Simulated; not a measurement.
Input:

```xyz
1
Lattice="2.6419 0.0000 0.0000 1.3209 2.2879 0.0000 1.3209 -0.7626 2.2433" Properties=species:S:1:pos:R:3 pbc="T T T"
Rh     0.0000     0.0000     0.0000
```

No spin polarisation.

Level of theory: DFT with PBE, PAW potentials and a 420 eV plane-wave cutoff, no spin-orbit coupling. k-mesh 29×29×29 (Γ-centred); smearing 0.1 eV (Fermi–Dirac).

**Question.** What is the computed pressure (mean of the normal stresses, compression positive)?

**Answer.** 10.9 GPa.

**Question.** Estimate the band gap.

**Answer.** Zero.

The cells carry an imposed strain or load. Whether these cells are dynamically stable was not tested. The final runs are not spin-polarised. The cell was made from Rh in the fcc (Cu type) structure (space group Fm-3m, No. 225) by this change: biaxial strain −2.50 %, plane normal [111], relaxed out of plane.
